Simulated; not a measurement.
# GaSb, response to strain

Consider GaSb in the zinc blende structure (space group F-43m, No. 216).

```
CELL_PARAMETERS angstrom
      0.00000     3.05573     3.05573
      3.05573     0.00000     3.05573
      3.05573     3.05573     0.00000
ATOMIC_POSITIONS crystal
  Ga 0.00000 0.00000 0.00000
  Sb 0.25000 0.25000 0.25000
```

Cartesian axes are those of the cell as printed.

Strains are applied to the cell and any free atomic positions relax; under biaxial strain the out-of-plane vector relaxes too.

Method: PBEsol, PAW, cutoff 420 eV, without spin-orbit coupling.

```tsv
change	volume per atom	band gap
base	28.53 Å³	zero
biaxial strain −3.00 %, plane normal [001], relaxed out of plane	27.57 Å³	0.10 eV
biaxial strain −2.50 %, plane normal [001], relaxed out of plane	…	0.09 eV
biaxial strain −2.00 %, plane normal [001], relaxed out of plane	27.89 Å³	0.07 eV
biaxial strain −1.00 %, plane normal [001], relaxed out of plane	28.22 Å³	zero
biaxial strain −0.50 %, plane normal [001], relaxed out of plane	28.37 Å³	zero
```

Q: Complete the table.

A: 
- biaxial strain −2.50 %, plane normal [001], relaxed out of plane, volume per atom: 27.73 Å³

With Sb present, leaving out spin-orbit coupling can change the band edges. Stability against distortions was not tested. The final runs are not spin-polarised. Gaps under 0.05 eV, about the width of the smearing, are given as zero. A zero or small gap of GaSb can be the functional's error rather than a property of the material.
